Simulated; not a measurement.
Run on Ca₃In (Fm-3m, 4 atoms in the cell): zone-centre phonon calculation.

Computed with LDA (PW92), default PAW files made with PBE (plane waves).

```
CELL_PARAMETERS angstrom
      0.00000     4.04823     4.04823
      4.04823     0.00000     4.04823
      4.04823     4.04823     0.00000
ATOMIC_POSITIONS crystal
  Ca 0.25000 0.25000 0.25000
  Ca 0.75000 0.75000 0.75000
  Ca 0.50000 0.50000 0.50000
  In 0.00000 0.00000 0.00000
```

Reference input (self-consistent single point, DFT, LDA (PW92), plane waves, default PAW files made with PBE): basis.ecutwfc = 420 eV; kpoints.mp_grid.grid = 7 7 7; hamiltonian.xc = lda; hamiltonian.pseudopotentials = {kind: paw} (the program's default PAW files); scf.occupations.method = gaussian; scf.occupations.width = 0.1 eV. This run's input differs from it in these lines:

Input:
```diff
@@ -12,3 +12,3 @@
 basis:
-  ecutwfc: 420.0
+  ecutwfc: 295.0
 kpoints:
@@ -20,6 +20,4 @@
   occupations: { method: gaussian, width: 0.1 }
-output:
-  forces: true
-  eigenvalues: true
-  stress: true
+phonons:
+  method: dfpt
```

Log, with long lists cut:

```
SCF iter   1: F=—  HF=-10775.821338 eV  |F-HF|=—  |Δ(HF+E_count)|=         —  Δρ=5.60e-3  dr2=2.31e-2  ethr=1.77e-3  ⟨swp⟩=8.4  Hψ=5005  notcnv=0
all-band conjugate gradients solve this SCF's bands
preconditioner: auto → Resta (q_TF=auto, 2.261 Å⁻¹)
SCF iter   2: F=—  HF=-10775.815829 eV  |F-HF|=—  |Δ(HF+E_count)|=   5.51e-3  Δρ=2.19e-3  dr2=3.87e-3  ethr=5.36e-5  ⟨swp⟩=2.1  Hψ=1827  notcnv=0
   [... lines left out ...]
SCF iter   6: F=—  HF=-10775.815536 eV  |F-HF|=—  |Δ(HF+E_count)|=   3.66e-7  Δρ=3.65e-6  dr2=1.71e-8  ethr=7.70e-10  ⟨swp⟩=2.0  Hψ=1794  notcnv=0
SCF iter   7: F=—  HF=-10775.815536 eV  |F-HF|=—  |Δ(HF+E_count)|=   4.47e-9  Δρ=9.38e-7  dr2=1.79e-9  ethr=3.97e-11  ⟨swp⟩=2.0  Hψ=1918  notcnv=0
SCF iter   8: F=—  HF=-10775.815536 eV  |F-HF|=—  |Δ(HF+E_count)|=  2.13e-10  Δρ=2.43e-7  dr2=1.54e-10  ethr=4.15e-12  ⟨swp⟩=2.0  Hψ=1797  notcnv=0
SCF iter   9: F=-10775.815536 eV  HF=-10775.815536 eV  |F-HF|=1.82e-12  |Δ(HF+E_count)|=  4.18e-11  Δρ=6.28e-8  dr2=4.57e-12  ethr=1.00e-12  ⟨swp⟩=4.5  Hψ=4527  notcnv=0
SCF 1 converged in 9 iterations: F = -10775.815536 eV  dr2 = 4.57e-12
DFPT response loops at Γ: preconditioner auto → Kerker (q_TF=auto, 2.261 Å⁻¹) (partly filled bands, converged f_vac=0.000) …
Free energy (F): -10775.815536 eV
Internal energy: -10775.799069 eV  (E = F + TS)
E sigma→0 (E₀):  -10775.807302 eV
Entropy (-TS):   -0.016467 eV (-4.117 meV/atom)
Fermi energy:    6.752579 eV
--- Phonons (Γ-DFPT): 3 representative perturbations + reference, on 40 of 343 k-points (Σ response iterations 9) ---
  k mesh reduced under 8 symmetry operations, with k and −k counted as one. Each operation leaves every solved displacement unchanged or reverses it
  ASR residual: 2.960e-5 → 0.000e0 eV/Å²; symmetrization residual: 4.651e-6 eV/Å²
  ASR residual per site (eV/Å²): 2.96e-5 2.96e-5 3.12e-6 1.05e-5
  Γ frequencies (cm⁻¹): 0.00 0.00 0.00 67.70 67.70 67.70 132.51 132.51 132.51 169.26 169.26 169.26
  non-analytic LO–TO correction: not included (Born effective charges unavailable; polar crystals: no LO–TO splitting at Γ)
```

The run converged in 9 iterations. 

Summary of the result:
```
Quantity                                                                                              Value
--------------------------------------------------------  -------------------------------------------------
Free energy E − TS (on the zero of these files)                                              -10775.8155 eV
Fermi level (on the code's own zero)                                                                6.75 eV
Zone-centre frequencies (cm⁻¹; negative means imaginary)  0, 0, 0, 68, 68, 68, 133, 133, 133, 169, 169, 169
```

The starting cell comes from a database of computed structures (which also holds hypothetical and non-ambient phases and stackings), without a prior relaxation at this level. Its lattice was rescaled by up to half a per cent. The cutoff lies below the one recommended for these files.

Cost on one core of a shared machine: roughly 40 s.
